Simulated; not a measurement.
Take InP in the zinc blende structure (space group F-43m, No. 216; a = 5.960 Å) as the base.

Structures relaxed with PBE (PAW; 420 eV plane waves; no spin-orbit coupling), earlier PAW set.

Base:

Simulated powder pattern, Co Kα, λ = 1.79026 Å (kinematic, ideal powder, no thermal factors, no anomalous dispersion; the 10 strongest lines at most, above 2 %, up to 2θ = 90°):

```tsv
2θ (°)	I/Imax (%)	hkl
30.16	100	(111)
34.96	25	(200)
50.28	54	(220)
59.75	44	(311)
62.70	6.6	(222)
73.85	8.7	(400)
81.79	18	(331)
84.40	8.7	(420)
```

Modification: a fraction x = 0.667 of the In sites is given to Ga, ordered in a cell of 6 atoms (starting symmetry I-4m2) and fully relaxed.

Starting cell:

```
InGa2P3
1.0
    0.00000    -2.83287    -2.83287
    0.00000    -2.83287     2.83287
   -8.49862     2.83287     0.00000
P Ga In
3 2 1
Direct
  0.25000   0.75000   0.50000
  0.58333   0.08333   0.16667
  0.91667   0.41667   0.83333
  0.00000   0.00000   0.00000
  0.33333   0.33333   0.66667
  0.66667   0.66667   0.33333
```

After the change:

Simulated powder pattern, Co Kα, λ = 1.79026 Å (kinematic, ideal powder, no thermal factors, no anomalous dispersion; the 10 strongest lines at most, above 2 %, up to 2θ = 90°):

```
2θ (°)  I/Imax (%)    hkl
------  ----------  -----
31.81          100  (103)
36.68          6.5  (006)
37.00           12  (110)
53.08           37  (116)
53.32           19  (200)
63.01           14  (109)
63.44           28  (213)
78.78          6.1  (220)
87.07           11  (219)
87.45          5.9  (303)
```

The indices refer to each structure's own conventional cell; one index is shown for lines that coincide. The space group is now I-4m2 (No. 119).

These are small ordered cells, not random alloys; other orderings at the same x differ. No phonon test of stability was made.
